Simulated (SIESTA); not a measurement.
# Several settings converged on Te (P3_121, 3 atoms in the cell)

```
Te
1.0
    2.21885    -3.84316     0.00000
    2.21885     3.84316     0.00000
    0.00000     0.00000     5.90035
Te
3
Direct
  0.00000   0.26300   0.66667
  0.73700   0.73700   0.00000
  0.26300   0.00000   0.33333
```

Base method: SIESTA 5.4.2 with LDA PW92, numerical atomic orbitals DZP, PseudoDojo LDA standard norm-conserving potentials (rewritten from UPF to PSML).

Base settings: XC.functional = LDA; XC.authors = PW92; potentials = PseudoDojo LDA standard; PAO.BasisSize = DZP; PAO.EnergyShift = 0.01 Ry; MeshCutoff = 350 Ry; kgrid.MonkhorstPack = 7 7 4; OccupationFunction = FD; ElectronicTemperature = 232.09 K; MaxSCFIterations = 150.

Core times come from one kind of shared machine, to one figure; runs under 30 s give none.

**The force threshold of a relaxation**

On Te (C2, 3 atoms in the cell): one atom moved by 0.15 angstrom.

In this ladder: MD.TypeOfRun = CG; MD.Steps = 40.

The mesh stays at the base's, so the ladder's end is converged at best in this setting alone.

Only quantities that move along the ladder and can be compared are tabulated.

```csv
MD.MaxForceTol,free energy less the last step's (meV/atom),largest force left (eV/Å),relaxation steps,core time / last (rough)
0.2 eV/Ang,1.26,0.0952,7,0.5
0.1 eV/Ang,1.26,0.0952,7,0.5
0.05 eV/Ang,0.06,0.0272,11,0.6
0.03 eV/Ang,0.06,0.0272,11,0.7
0.02 eV/Ang,0.05,0.0207,12,0.7
0.01 eV/Ang,0.00,0.0021,14,1
0.005 eV/Ang,0.00,0.0021,14,0.8
0.002 eV/Ang,0.00,0.0021,14,0.9
0.001 eV/Ang,0.00,0.0013,19,1
```

Coarsest MD.MaxForceTol that holds the free energy within 0.2 meV/atom of the last step, with all finer ones: 0.05 eV/Ang; the step before is off by 1.3 meV/atom.

Coarsest MD.MaxForceTol that holds the largest force left within 0.01 eV/Å of the last step, with all finer ones: 0.01 eV/Ang; the step before is off by 0.019 eV/Å.

Two neighbours can agree and both be off: 0.2 eV/Ang and 0.1 eV/Ang differ by 0.00 meV/atom in the free energy, yet lie about 1.3 meV/atom from the last step.

**The size of the supercell around a displaced atom**

On Te (P3_121, 3 atoms in the cell), and larger cells.

Steps: 1 x 1 x 1 supercell, one Te atom moved by 0.02 angstrom along z; 2 x 1 x 1 supercell, one Te atom moved by 0.02 angstrom along z; 2 x 2 x 1 supercell, with the same move. The meshes are 7 x 7 x 4, 4 x 7 x 4 and 4 x 4 x 4, thinned roughly in proportion. No cell is longer along z, the axis of the chains, so convergence with length along the chains isn't tested.

Only quantities that move along the ladder and can be compared are tabulated.

```csv
atoms,largest change of a force by the displacement (eV/Å)
3,0.1579
6,0.1506
12,0.1497
```

Smallest size that holds the largest change of a force by the displacement within 0.002 eV/Å of the last step, with all finer ones: 6; the step before is off by 0.0083 eV/Å.

On the base run: the starting cell has typed, rounded lattice constants, without a prior relaxation at this level. Its lattice was rescaled by up to half a per cent. Values carry the incompleteness of an atom-centred basis. In the base run, forces exceed 1 eV/Å.
